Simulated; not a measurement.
Consider ZnSe in the zinc blende structure (space group F-43m, No. 216; a = 5.6655 Å).

The values are results of r2SCAN (PAW, no SOC), not measurements.

One change was made to it. Results:

The width of the top valence band falls by 0.59 eV (2.71 eV → 2.12 eV); the lattice parameter a rises by 0.468 Å to 6.134 Å; the space group remains F-43m (No. 216); the hole mass (degenerate bands, along [100]) becomes 0.098, 0.70, 0.70 mₑ (base: 0.13, 0.60, 0.60 mₑ).

Question: Which of these changes matches the shifts?
A. Zn → Hg
B. Se → S
C. Zn → Cd

Answer: C, Zn → Cd. For comparison, the lattice parameter a in the other runs: Se → S gives 5.389 Å; Zn → Hg gives 6.184 Å.

With Hg present, leaving out spin-orbit coupling can shift gaps and masses markedly. Effective masses come from finite differences of ±0.01 Å⁻¹. No symmetry-breaking start was tried, so stability is untested.
